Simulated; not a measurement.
Starting structure for a constructed model of the (110) surface of bcc Ta, a pseudomorphic layer of Si in the host's stacking (bottom of the slab: a bare face, its two planes held).

```
CELL_PARAMETERS angstrom
      2.87436     0.00000     0.00000
     -0.95812     2.70998     0.00000
      0.00000     0.00000    30.50000
ATOMIC_POSITIONS crystal
  Ta 0.50000 0.50000 0.26804
  Ta 0.00000 0.00000 0.34499
  Ta 0.50000 0.50000 0.42194
  Ta 0.00000 0.00000 0.49889
  Ta 0.50000 0.50000 0.57584
  Ta 0.00000 0.00000 0.65278
  Si 0.50000 0.50000 0.73196
```

Computed with PBE (plane waves to 420 eV, PAW).

Set-up: 7 atoms, 14.1 Å thick at the start; mesh 14x14x1; 0.1 eV smearing; dipole correction on; 2 atoms held, the rest relaxed; start symmetry kept, larger cells not searched; no spin, no spin-orbit, no U. Held atoms (counted from 1): 1, 2.

### Question
Which atoms move most when this structure relaxes, how far, and what energy is gained?

### Answer
the energy falls by 0.19 eV. It is one candidate, not shown to be the stable structure of the face. Moves over a fifth of the largest (Å, atoms counted from 1):

```csv
atom,Δx,Δy,Δz
Si7,0.00,0.00,-0.35
```

Path of the relaxation:

| step | E − E_final (eV) | largest force component (eV/Å) |
|---|---|---|
| 1 | 0.194 | 1.061 |
| 2 | 0.023 | 0.331 |
| 3 | 0.013 | 0.291 |
| 4 | 0.000 | 0.012 |
| 5 | 0.000 | 0.013 |
